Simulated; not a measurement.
System: antifluorite K2S. Method: G0W0@r²SCAN (plane waves, hard PAW, contour deformation).

The same calculation (at the measured cell, 33.646 Å³/atom) with different numerical settings; throughout: k mesh 2×2×2:

```
run  response cutoff (eV)  empty bands  quasiparticle gap on the mesh (eV)  quasiparticle gap at Γ (eV)   rough time
---  --------------------  -----------  ----------------------------------  ---------------------------  -----------
1                     100          421                               4.030                        4.229    30 core-s
2                     150          774                               4.110                        4.300   100 core-s
3                     200         1191                               4.140                        4.326   7 core-min
4                     250         1664                               4.156                        4.338   8 core-min
5                     300         2188                                   …                            …  10 core-min
```

### Question
Some entries are withheld; supply them.

### Answer

- 5, quasiparticle gap on the mesh (eV): 4.164
- 5, quasiparticle gap at Γ (eV): 4.344

In the column quasiparticle gap on the mesh (eV) the first row differs from the last by -0.134 and the next to last by -0.008.

The last row is no converged limit: other settings stay fixed.
